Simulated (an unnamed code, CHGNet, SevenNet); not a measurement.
# MoSi2 (P6₂22, No. 180, 9 atoms in the cell; start mp-8938; a measured phase of this formula has another space group): lattice constant a by level of theory

No measured value is used here.

| level (code) | value (Å) |
|---|---|
| CHGNet 0.3.0 | 4.609 |
| SevenNet-0 | 4.649 |
| SevenNet-l3i5 | 4.618 |
| LDA (unnamed code) | 4.551 |
| PBE (unnamed code) | 4.613 |
| PBE-D3(BJ) (unnamed code) | 4.558 |
| r²SCAN+rVV10 (unnamed code) | 4.577 |

CHGNet 0.3.0, SevenNet-0, SevenNet-l3i5, LDA, PBE, PBE-D3(BJ): the relaxation could not lower the start's symmetry, so the cell can be a saddle point above a distorted one. Cutoffs differ between the levels. The unnamed code's density-functional and Hartree–Fock values are scalar-relativistic unless marked +SOC, with PAW data made under PBE.

Machine-learned potentials (CHGNet 0.3.0, SevenNet-0, SevenNet-l3i5) are trained on DFT data: a solid inside that data is no test of them.

A start named mp-… is a Materials Project structure, which need not be a measured phase.

The unnamed code is a first-principles code.
